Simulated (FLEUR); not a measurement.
A self-consistent single point of BaF2 (Fm-3m, 3 atoms in the cell) with FLEUR.

Method of the run: FLEUR with PBE, all-electron FLAPW (FLEUR), scalar-relativistic valence.

The change in words: lattice scaled by 0.98. Reference geometry:
```yaml
crystal:
  lattice:
    - [0.00000, 3.03660, 3.03660]
    - [3.03660, 0.00000, 3.03660]
    - [3.03660, 3.03660, 0.00000]
  atoms:
    - { symbol: Ba, position: [0.00000, 0.00000, 0.00000] }
    - { symbol: F, position: [0.25000, 0.25000, 0.25000] }
    - { symbol: F, position: [0.75000, 0.75000, 0.75000] }
```

Reference input (self-consistent single point, DFT, PBE, all-electron FLAPW (FLEUR), scalar-relativistic valence): Kmax = 3.8 1/bohr; GmaxXC = 13.3 1/bohr; xcFunctional = pbe; jspins = 1; l_soc = F; mode = hist; fermiSmearingEnergy = 0.00183747 Htr; mesh (inpgen div1-3) = 8 8 8; inpgen gamma flag = true; Gmax = 13.3 1/bohr; numbands = 0; maxIterBroyd = 15. This run's input differs from it in these lines:

```diff
@@ -3,5 +3,5 @@
 &input film=f /
--0.0000000000 5.7383423500 5.7383423500
-5.7383423500 -0.0000000000 5.7383423500
-5.7383423500 5.7383423500 -0.0000000000
+-0.0000000000 5.6235755030 5.6235755030
+5.6235755030 0.0000000000 5.6235755030
+5.6235755030 5.6235755030 0.0000000000
 1.0
@@ -44,5 +44,5 @@
          <bravaisMatrix>
-            <row-1>    0.0000000000000000     5.7383423499999999     5.7383423499999999</row-1>
-            <row-2>    5.7383423499999999     0.0000000000000000     5.7383423499999999</row-2>
-            <row-3>    5.7383423499999999     5.7383423499999999     0.0000000000000000</row-3>
+            <row-1>    0.0000000000000000     5.6235755029999996     5.6235755029999996</row-1>
+            <row-2>    5.6235755029999996     0.0000000000000000     5.6235755029999996</row-2>
+            <row-3>    5.6235755029999996     5.6235755029999996     0.0000000000000000</row-3>
          </bravaisMatrix>
```

Output (repeated stretches shortened):

```
 Iteration:     1   Distance:      13.62121917 me/bohr^3
 Iteration:     2   Distance:      11.65629630 me/bohr^3
 Iteration:     3   Distance:       4.66250949 me/bohr^3
 Iteration:     4   Distance:       5.40365615 me/bohr^3
 Iteration:     5   Distance:       0.87183589 me/bohr^3
   [... 6 lines left out ...]
 Iteration:    12   Distance:       0.00052878 me/bohr^3
 Iteration:    13   Distance:       0.00030421 me/bohr^3
 Iteration:    14   Distance:       0.00002091 me/bohr^3
 Iteration:    15   Distance:       0.00000249 me/bohr^3
 Run finished successfully
 Stop message:
   Structural relaxation: Done

[file out, last iteration]
             iter=     16
[...]
          total density-effective poten   -1.3991419095E+04
          total charge density-energy d   -2.1935052390E+02
 Updated energy parameters for spin:           1
[...]
 fermi energy and band-weighting factors:
    0.574510    0.574510    0.597116

[...]
FERMIE:
          first approx. to ef    (T=0)  :   0.111251 htr   (energy of the highest occ. eigenvalue)
          number of occ. states  (T=0)  :        348
          first approx. to seigv (T=0)  :  -3.800618 htr
          sum of weights of occ. states :  12.000000
          sum of semicore charge        :   0.000000 e
FERHIS:  Fermi-Energy by histogram:
          bandgap                     :   0.277127 htr
   [... lines left out ...]
          charge neutrality (T=0)     :   0.000000    (zero if the highest occ. eigenvalue is "entirely" occupied)
 Direct bandgap for spin            1 :   0.28466921742400592       Htr
 ---->    free energy=                     -8339.4010181557 htr
   [... lines left out ...]
      extrapolation for T->0
 ---->    total electron energy=           -8339.4010181557 htr
 ***** TOTAL FORCES ON ATOMS *****
 TOTAL FORCE FOR ATOM TYPE=  1  X=  0.000   Y=  0.000   Z=  0.000
                       FX_TOT= 0.000000 FY_TOT= 0.000000 FZ_TOT= 0.000000
 TOTAL FORCE FOR ATOM TYPE=  2  X=  2.812   Y=  2.812   Z=  2.812
                       FX_TOT= 0.000000 FY_TOT= 0.000000 FZ_TOT= 0.000000
 Structural relaxation: Done
```

The run converged in 15 iterations. FLEUR gives forces in its relaxation mode, with a further iteration, so its stop message speaks of a relaxation. Against the reference run the free energy rises by 57.8 meV/atom and the gap on the mesh goes from 7.262 to 7.541 eV.

The starting cell comes from a database of computed structures (which also holds hypothetical and non-ambient phases and stackings), without a prior relaxation at this level. Its lattice was rescaled by a random factor within 2.5 % of one. For this run, on top of that: lattice scaled by 0.98. Values depend on the basis (sphere radii, cutoffs, local orbitals), which need not be converged.

Cost on one core of a shared machine: roughly 60 s.
